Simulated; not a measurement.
Here is the system:

```
CELL_PARAMETERS angstrom
     10.96169     0.00000     0.00000
      0.00000     3.87548     0.00000
      0.00000     0.00000     4.43247
ATOMIC_POSITIONS crystal
  Ge 0.62324 0.75000 0.88598
  Se 0.64547 0.25000 0.49833
  Se 0.85453 0.75000 0.99833
  Ge 0.87676 0.25000 0.38598
  Ge 0.12324 0.75000 0.61402
  Se 0.14547 0.25000 0.00167
  Se 0.35453 0.75000 0.50167
  Ge 0.37676 0.25000 0.11402
```

No spin polarisation.

Computed with an electronic-structure code, PBE-D3(BJ), PAW, cutoff 420 eV, no SOC. k-mesh 3×9×8 (Γ-centred); smearing 0.05 eV (Fermi–Dirac).

Task: Estimate the band gap.

Result: 0.73 eV.

Task: What gap character (in this cell's own zone, which can be folded) does the calculation give?

Result: Indirect, Γ–Z (0.67 of the way) → Γ–Z (0.17 of the way); the conduction band at Γ is almost as low.

Semilocal Kohn–Sham gaps tend to fall short of experiment. Each relaxation kept the symmetry of its starting cell; stability was not tested. The D3 term's C6 switches between coordination references near this geometry, which can add small steps to energies.
